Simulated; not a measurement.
## Cl on the 1x1 (101) (indexed on the two-atom tetragonal cell) surface of TiAl (cut with top plane Al + Ti), one in a 2x1 cell, started at the site 'hollow Al-Ti-Ti over Al at depth 4.7 Å'

Computed with r2SCAN, at the PBE geometry (plane waves to 500 eV, PAW).

Set-up: 17 atoms, 7.1 Å thick at the start under the adsorbate (thin: gaps and levels are the slab's own); mesh 5x6x1; 0.1 eV smearing; dipole correction on; single point; on the structure that PBE left under its start's symmetry; no spin, no spin-orbit, no U, no dispersion correction. At the end it is bonded to Al + 2 Ti. In PBE it is, or lies within 0.03 eV of, the lowest of the starts that converged; the order may differ at this level.

```json
{
  "adsorption energy against ½ Cl2(g) at the same level": "-3.34 eV",
  "work_function_of_the_top_face": "4.44 eV",
  "change_of_the_work_function": "0.063 eV",
  "change_of_the_step_from_the_bottom_to_the_top_vacuum_level_against_the_clean_slab": "0.071 eV",
  "height of the binding atom over the mean of the host atoms within 0.3 Å of the top one": "1.848 Å",
  "nearest_host_atoms_of_the_binding_atom": "Ti at 2.49 Å, Ti at 2.49 Å, Al at 2.55 Å",
  "cost": "about 2.4 core-minutes (a rough figure)"
}
```

A negative adsorption energy means that the adsorbate is more stable on the surface than in its reference.
